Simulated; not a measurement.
The parent structure is SnO2 in the rutile structure (space group P4_2/mnm, No. 136; a = 4.828 Å, c = 3.238 Å).

The values are results of Kohn–Sham DFT with the PBE functional, run with PAW and 420 eV plane waves, scalar-relativistic without spin-orbit coupling, earlier PAW set, not measurements.

Before the change:

The volume per atom is 12.58 Å³ and the band gap comes out as 0.68 eV. The gap character is direct at Γ.

Now apply this change: every O is replaced by F, then cell and atoms are relaxed.

Tabulated Pauling electronegativity and covalent radius: O 3.44, 0.66 Å; F 3.98, 0.57 Å.

Q: Estimate the effect on the volume per atom, band gap and gap character.

A: The volume per atom rises by 7.276 Å³ to 19.85 Å³; the band gap rises by 2.02 eV (0.68 eV → 2.70 eV); the gap character goes from direct at Γ to indirect, k = (0, 0, 0.222) in the run's primitive reciprocal basis → M.

Semilocal Kohn–Sham gaps tend to fall short of experiment. No phonon test of stability was made. As relaxed here, SnF2 is a hypothetical phase, not in the database extracts checked.
